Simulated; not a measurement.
# BaTiO3 under a change: electrons 2.0×10^22 cm⁻³

The reference is BaTiO3 (space group Amm2, No. 38; a = 3.950 Å, b = 5.657 Å, c = 5.678 Å).

Modification: electron doping at 2.0×10^22 cm⁻³ (1.27 per cell), with a uniform compensating background at fixed cell and a 300 K Fermi–Dirac width.

Method: PBEsol (PAW, spin-orbit coupling left out). k-mesh 12×12×12 (Γ-centred); smearing 0.0259 eV (Fermi–Dirac).

The gap between the host's bands rises by 0.98 eV to 3.13 eV and the gap character comes out as direct at Γ. The largest internal atomic displacement comes out as 0.116 Å and the Fermi level relative to the doped band's edge (positive inside the band; to 0.05 eV) comes out as +1.15 eV.

Final structure:

```yaml
crystal:
  lattice:
    - [3.94969, 0.00000, 0.00000]
    - [0.00000, 2.82856, 2.83888]
    - [0.00000, -2.82856, 2.83888]
  atoms:
    - { symbol: Ba, position: [0.00000, 0.99597, 0.99597] }
    - { symbol: Ti, position: [0.50000, 0.49598, 0.49598] }
    - { symbol: O, position: [0.50000, 0.99598, 0.49598] }
    - { symbol: O, position: [0.50000, 0.49598, 0.99598] }
    - { symbol: O, position: [0.00000, 0.49598, 0.49598] }
```
Cell charge -1.26863.

Carriers are added with a uniform compensating background; total energy and stress of such cells depend on the potential's zero and are not compared; many-body gap narrowing is missing at this level. Whether these cells are dynamically stable was not tested. All final runs are without spin polarisation. This is not the structure that BaTiO3 has at room temperature and ambient pressure. Labels are those of the standard path for the cell's own space group.
